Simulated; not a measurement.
## Ti3Al: response to strain

The reference is Ti₃Al (space group P6_3/mmc, No. 194; a = 5.755 Å, c = 4.655 Å). Axes: x lies along a and z along c of the hexagonal cell.

Strains are applied to the cell and any free atomic positions relax; under biaxial strain the out-of-plane vector relaxes too.

Levels (PAW, earlier PAW set): PBE (420 eV, spin-orbit coupling left out); r2SCAN (500 eV, without spin-orbit coupling).

The base cell above is that of PBE; each level relaxes its own structures.

Notes on the quantities. energy relative to the base: free energy F.

```csv
case,"energy relative to the base, PBE","energy relative to the base, r2SCAN"
"biaxial strain −4.25 %, plane normal [001], relaxed out of plane",+51 meV/atom,+54 meV/atom
"biaxial strain +1.34 %, plane normal [001], relaxed out of plane",+4.2 meV/atom,+4.6 meV/atom
isotropic strain −3.43 %,+70 meV/atom,+73 meV/atom
uniaxial strain ε_xx = +0.68 %,+0.4 meV/atom,+0.5 meV/atom
uniaxial strain ε_yy = −1.31 %,+1.7 meV/atom,+1.8 meV/atom
tensor shear ε_xy = +1.30 %,+1.8 meV/atom,+1.9 meV/atom
```

The two levels differ by at most about 3.1 meV/atom. They put the cases in the same order.

Stability against distortions was not tested. All final runs are without spin polarisation.
